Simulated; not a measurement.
A 73-atom cell of Al on the Si site + Li interstitial in alpha quartz, charge 0, off equilibrium (a step of a relaxation). Level of theory: PBE, PAW (plane waves to 420 eV). 2×2×2 Γ-centred k-points, no spin polarisation. The relaxation began from host sites, with small random moves. Other starts of this defect can end lower.

```
73
Lattice="10.042 0.000 0.000 -5.021 8.697 0.000 0.000 0.000 11.019" Properties=species:S:1:pos:R:3 pbc="T T T"
Al    -1.187     2.080     1.811
Si     2.388     0.006     3.673
Si     1.351     2.276    -0.026
O     -1.057     3.264     2.937
O      0.284     1.779     1.110
O      1.435     1.118     4.375
O      0.817     3.672     4.817
O      3.339     0.704     2.552
O      2.777     2.561     0.693
Si    -1.194     2.057     7.351
Si     2.411    -0.009     9.171
Si     1.306     2.279     5.499
O     -1.068     3.219     8.486
O      0.240     1.805     6.633
O      1.466     1.104     9.867
O      0.846     3.660    10.295
O      3.350     0.683     8.038
O      2.749     2.542     6.205
Si    -3.700     6.413     1.832
Si    -0.167     4.353     3.698
Si    -1.184     6.618    -0.004
O     -3.577     7.582     2.964
O     -2.254     6.157     1.177
O     -1.064     5.492     4.351
O     -1.701     8.020     4.807
O      0.823     5.047     2.561
O      0.247     6.887     0.703
Si    -3.725     6.416     7.348
Si    -0.116     4.340     9.179
Si    -1.217     6.640     5.518
O     -3.587     7.585     8.472
O     -2.279     6.163     6.644
O     -1.077     5.447     9.890
O     -1.668     7.991    10.307
O      0.821     5.034     8.054
O      0.230     6.898     6.221
Si     3.841     2.047     1.803
Si     7.415     0.032     3.664
Si     6.350     2.235    -0.026
O      3.973     3.283     2.948
O      5.247     1.795     1.107
O      6.430     1.138     4.328
O      5.865     3.654     4.750
O      8.372     0.647     2.591
O      7.786     2.582     0.648
Si     3.820     2.070     7.338
Si     7.416    -0.011     9.176
Si     6.318     2.313     5.516
O      3.929     3.228     8.471
O      5.254     1.806     6.635
O      6.473     1.076     9.912
O      5.807     3.625    10.275
O      8.362     0.675     8.053
O      7.734     2.546     6.241
Si     1.306     6.421     1.851
Si     4.899     4.372     3.719
Si     3.824     6.627     0.008
O      1.390     7.576     3.019
O      2.750     6.145     1.146
O      3.923     5.476     4.386
O      3.307     8.006     4.822
O      5.829     5.059     2.516
O      5.262     6.892     0.706
Si     1.291     6.416     7.347
Si     4.882     4.352     9.184
Si     3.801     6.628     5.525
O      1.436     7.574     8.484
O      2.739     6.156     6.652
O      3.942     5.461     9.893
O      3.332     7.992    10.316
O      5.834     5.035     8.045
O      5.248     6.898     6.227
Li    -3.385     2.769     2.688
```

### Question
Which atoms (counted from 1) feel the largest forces, and how much energy is released by the end of this relaxation?

### Answer

| atom | Fx | Fy | Fz | size (eV/Å) |
|---|---|---|---|---|
| O45 | -3.37 | 0.50 | -1.12 | 3.58 |
| O5 | 2.91 | 0.03 | -1.91 | 3.48 |
| O4 | -0.94 | 2.06 | 2.47 | 3.35 |
| Si56 | -2.05 | 1.83 | -1.88 | 3.33 |
| Al1 | 2.20 | -2.01 | -0.70 | 3.07 |
| Si37 | -2.16 | 1.20 | 1.01 | 2.67 |
Relaxation lowers the energy by 2.15 eV.
